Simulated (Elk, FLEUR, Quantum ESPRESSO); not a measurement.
# One structure in several programs: CeP2Ru2 (I4/mmm, 5 atoms in the cell)

Self-consistent single point.

```yaml
crystal:
  lattice:
    - [-2.02747, 2.02747, 4.89031]
    - [2.02747, -2.02747, 4.89031]
    - [2.02747, 2.02747, -4.89031]
  atoms:
    - { symbol: Ce, position: [0.00000, 0.00000, 0.00000], spin: 1.0 }
    - { symbol: P, position: [0.37153, 0.37153, 0.00000] }
    - { symbol: P, position: [0.62847, 0.62847, 0.00000] }
    - { symbol: Ru, position: [0.75000, 0.25000, 0.50000] }
    - { symbol: Ru, position: [0.25000, 0.75000, 0.50000] }
```
(The spins are starting values, not results.)

All programs got the same cell, k-point mesh (5 × 5 × 5) and kind of occupations, and a magnetic start on Ce, which Elk sets by a local field that is then reduced (in Elk's words: spinpol = true; swidth = 0.00367493 Ha); potentials, basis and cutoffs are each program's usual ones.

```tsv
code	model	largest force (eV/Å)	size of the net moment (μB/atom)	cutoff
Elk	PBEsol, all-electron FP-LAPW, Elk's shipped species files, default APW+lo basis	–	0.00	rgkmax 7
FLEUR	PBEsol, all-electron FLAPW (FLEUR), scalar-relativistic valence	0.248	0.03	Kmax 4 1/bohr
Quantum ESPRESSO	PBEsol, SSSP 1.1.2 efficiency (PBE) pseudopotentials	0.205	0.07	60 Ry
```

A dash marks a value that a program does not give, or that is left out as unsure.

The spread over the programs that give each value: largest force within 0.043 eV/Å; size of the net moment within 0.07 μB/atom.

The starting cell comes from a database of computed structures (which also holds hypothetical and non-ambient phases and stackings), without a prior relaxation at this level. Its lattice was rescaled by a random factor within 2.5 % of one. On Elk's run: Spin-orbit coupling is off. The starting moments vanished: the run ended non-magnetic, which need not be the lowest state. The f electrons are in the valence without U or exact exchange, which can misplace them near the Fermi level. Spin-orbit terms, which matter for f shells, are left out. Values depend on the basis (sphere radii, cutoffs, local orbitals), which need not be converged.

Question: Why do the programs differ, and what cannot be compared?

Answer: The programs ended in different magnetic states: Elk without a moment, FLEUR and Quantum ESPRESSO with small, unequal ones. The spreads therefore do not compare one and the same state, and which state is lowest was not tested. Differences can also come from the potentials, where these differ, and from what each basis and cutoff leave unconverged. The valence holds different numbers of electrons (FLEUR 50, Quantum ESPRESSO 54). The zero of total energies and Fermi levels follows the potentials and each program's conventions, so they are not compared here. Elk and FLEUR treat all electrons, but the usual bases taken here (sphere radii, linearisation, local orbitals, empty states) were not tested for convergence, so the values are no reference for the others. Site moments depend on each program's spheres or projections; the total moment of the cell does not.

Left out of this page: unnamed code (with a known weakness of the program).
